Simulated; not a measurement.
**Converging shifted k-point meshes: BP (R3m, 2 atoms in the cell)**

```yaml
crystal:
  lattice:
    - [0.00000, 2.28135, 2.28135]
    - [2.28135, 0.00000, 2.28135]
    - [2.28135, 2.28135, 0.00000]
  atoms:
    - { symbol: B, position: [0.00633, 0.00633, 0.00633] }
    - { symbol: P, position: [0.25000, 0.25000, 0.25000] }
```

Level of theory: PBE (plane waves, PAW).

Base settings: basis.ecutwfc = 420 eV; kpoints.mp_grid.grid = 9 9 9; hamiltonian.xc = pbe; hamiltonian.pseudopotentials = {kind: paw} (the program's default PAW files); scf.occupations.method = fermi_dirac; scf.occupations.width = 0.05 eV.

In this ladder: kpoints.mp_grid.shift = 0.5 0.5 0.5.

Shifted meshes do not hold Γ, so a gap read on them misses any band edge there.

Only quantities that move along the ladder and can be compared are tabulated.

The count of work is k-points × plane waves × bands × iterations; it is no time. 

The starting cell has typed, rounded lattice constants, without a prior relaxation at this level. Its lattice was rescaled by up to half a per cent. One atom was moved a little off its site on purpose. In the base run, forces exceed 1 eV/Å. The program's pressure includes its estimate of the finite-basis (Pulay) stress.

| kpoints.mp_grid.grid | free energy less the last step's (meV/atom) | pressure (GPa) | largest difference of a force vector from the last step's (eV/Å) | gap on the mesh (eV) | count of work / last |
|---|---|---|---|---|---|
| 2 2 2 | 72.66 | -0.32 | 0.014 | 3.619 | 0.0011 |
| 3 3 3 | 8.19 | -1.09 | 0.041 | 2.534 | 0.0033 |
| 4 4 4 | 1.79 | -1.23 | 0.029 | 2.067 | 0.0055 |
| 5 5 5 | 0.61 | -1.26 | 0.015 | 1.783 | 0.010 |
| 6 6 6 | 0.27 | -1.27 | 0.008 | 1.644 | 0.015 |
| 7 7 7 | 0.12 | -1.27 | 0.004 | 1.515 | 0.024 |
| 8 8 8 | 0.06 | -1.27 | 0.002 | 1.393 | 0.033 |
| 9 9 9 | 0.03 | -1.27 | 0.001 | 1.347 | 0.046 |
| 10 10 10 | 0.01 | -1.27 | 0.000 | 1.270 | 0.060 |
| 11 11 11 | 0.01 | -1.27 | 0.000 | 1.243 | 0.080 |
| 12 12 12 | 0.00 | -1.27 | 0.000 | 1.209 | 0.099 |
| 13 13 13 | 0.00 | -1.27 | 0.000 | 1.172 | 0.13 |
| 15 15 15 | 0.00 | -1.27 | 0.000 | 1.134 | 0.19 |
| 16 16 16 | 0.00 | -1.27 | 0.000 | 1.131 | 0.22 |
| 18 18 18 | 0.00 | -1.27 | 0.000 | 1.101 | 0.31 |
| 20 20 20 | 0.00 | -1.27 | 0.000 | 1.083 | 0.42 |
| 22 22 22 | 0.00 | -1.27 | 0.000 | 1.073 | 0.55 |
| 24 24 24 | 0.00 | -1.27 | 0.000 | 1.068 | 0.71 |
| 27 27 27 | 0.00 | -1.27 | 0.000 | 1.054 | 1.0 |

Coarsest kpoints.mp_grid.grid that holds the free energy within 0.5 meV/atom of the last step, with all finer ones: 6 6 6, at 0.015 of the last step's count of work; the step before is off by 0.61 meV/atom.

Coarsest kpoints.mp_grid.grid that holds the pressure within 0.05 GPa of the last step, with all finer ones: 4 4 4, at 0.0055 of the last step's count of work; the step before is off by 0.18 GPa.

Keys are those of the program.
